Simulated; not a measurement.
Input and output of a zone-centre phonon calculation for LaTl3 (Pm-3m, 4 atoms in the cell).

Computed with LDA (PW92), default PAW files made with PBE (plane waves).

```yaml
crystal:
  lattice:
    - [4.83763, 0.00000, 0.00000]
    - [0.00000, 4.83763, 0.00000]
    - [0.00000, 0.00000, 4.83763]
  atoms:
    - { symbol: La, position: [0.00000, 0.00000, 0.00000] }
    - { symbol: Tl, position: [0.00000, 0.50000, 0.50000] }
    - { symbol: Tl, position: [0.50000, 0.00000, 0.50000] }
    - { symbol: Tl, position: [0.50000, 0.50000, 0.00000] }
```

Reference input (self-consistent single point, DFT, LDA (PW92), plane waves, default PAW files made with PBE): basis.ecutwfc = 420 eV; kpoints.mp_grid.grid = 7 7 7; hamiltonian.xc = lda; hamiltonian.pseudopotentials = {kind: paw} (the program's default PAW files); scf.occupations.method = fermi_dirac; scf.occupations.width = 0.1 eV. This run's input differs from it in these lines:

Input:
```diff
@@ -13,3 +13,3 @@
 kpoints:
-  mp_grid: { grid: [7, 7, 7] }
+  mp_grid: { grid: [4, 4, 4] }
 hamiltonian:
@@ -19,6 +19,4 @@
   occupations: { method: fermi_dirac, width: 0.1 }
-output:
-  forces: true
-  eigenvalues: true
-  stress: true
+phonons:
+  method: dfpt
```

The program printed (abridged):

```
SCF iter   1: F=—  HF=-39517.718008 eV  |F-HF|=—  |Δ(HF+E_count)|=         —  Δρ=5.49e-3  dr2=2.16e-2  ethr=1.77e-3  ⟨swp⟩=4.7  Hψ=3281  notcnv=0
all-band conjugate gradients solve this SCF's bands
preconditioner: auto → Kerker (q_TF=auto, 2.381 Å⁻¹)
SCF iter   2: F=—  HF=-39517.710839 eV  |F-HF|=—  |Δ(HF+E_count)|=   7.17e-3  Δρ=2.45e-3  dr2=4.10e-3  ethr=4.33e-5  ⟨swp⟩=2.3  Hψ=1850  notcnv=0
   [... lines left out ...]
SCF iter   6: F=—  HF=-39517.709291 eV  |F-HF|=—  |Δ(HF+E_count)|=   3.07e-6  Δρ=3.99e-6  dr2=1.87e-8  ethr=5.56e-10  ⟨swp⟩=2.1  Hψ=1390  notcnv=0
SCF iter   7: F=—  HF=-39517.709291 eV  |F-HF|=—  |Δ(HF+E_count)|=   2.71e-9  Δρ=9.96e-7  dr2=2.36e-9  ethr=3.73e-11  ⟨swp⟩=2.1  Hψ=1264  notcnv=0
SCF iter   8: F=—  HF=-39517.709291 eV  |F-HF|=—  |Δ(HF+E_count)|=  3.93e-10  Δρ=2.55e-7  dr2=1.41e-10  ethr=4.72e-12  ⟨swp⟩=2.7  Hψ=1486  notcnv=0
SCF iter   9: F=-39517.709291 eV  HF=-39517.709291 eV  |F-HF|=2.18e-11  |Δ(HF+E_count)|=  2.18e-11  Δρ=6.51e-8  dr2=6.91e-12  ethr=1.00e-12  ⟨swp⟩=6.0  Hψ=3914  notcnv=0
SCF 1 converged in 9 iterations: F = -39517.709291 eV  dr2 = 6.91e-12
DFPT response loops at Γ: preconditioner auto → Kerker (q_TF=auto, 2.381 Å⁻¹) (partly filled bands, converged f_vac=0.000) …
Free energy (F): -39517.709291 eV
Internal energy: -39517.637755 eV  (E = F + TS)
E sigma→0 (E₀):  -39517.673523 eV
Entropy (-TS):   -0.071536 eV (-17.884 meV/atom)
Fermi energy:    11.367064 eV
--- Phonons (Γ-DFPT): 3 representative perturbations + reference, on 27 of 64 k-points (Σ response iterations 9) ---
  k mesh reduced under 8 symmetry operations, with k and −k counted as one. Each operation leaves every solved displacement unchanged or reverses it
  ASR residual: 7.931e-5 → 0.000e0 eV/Å²; symmetrization residual: 2.850e-5 eV/Å²
  ASR residual per site (eV/Å²): 7.93e-5 3.36e-5 3.36e-5 3.36e-5
  Γ frequencies (cm⁻¹): 0.00 0.00 0.00 52.64 52.64 52.64 56.95 56.95 56.95 108.03 108.03 108.03
  non-analytic LO–TO correction: not included (Born effective charges unavailable; polar crystals: no LO–TO splitting at Γ)
```

The self-consistent cycle converged in 9 iterations. The 4 × 4 × 4 mesh is coarse for this metal, though: on the reference's 7 × 7 × 7 mesh the free energy is -39517.618 eV. The frequencies below shouldn't be taken as converged with k-points either. 

Summary of the result:
- Free energy E − TS (on the zero of these files) = -39517.7093 eV
- Fermi level (on the code's own zero) = 11.37 eV
- Zone-centre frequencies (cm⁻¹; negative means imaginary) = 0, 0, 0, 53, 53, 53, 57, 57, 57, 108, 108, 108

The starting cell comes from a database of computed structures (which also holds hypothetical and non-ambient phases and stackings), without a prior relaxation at this level. Its lattice was rescaled by up to half a per cent.
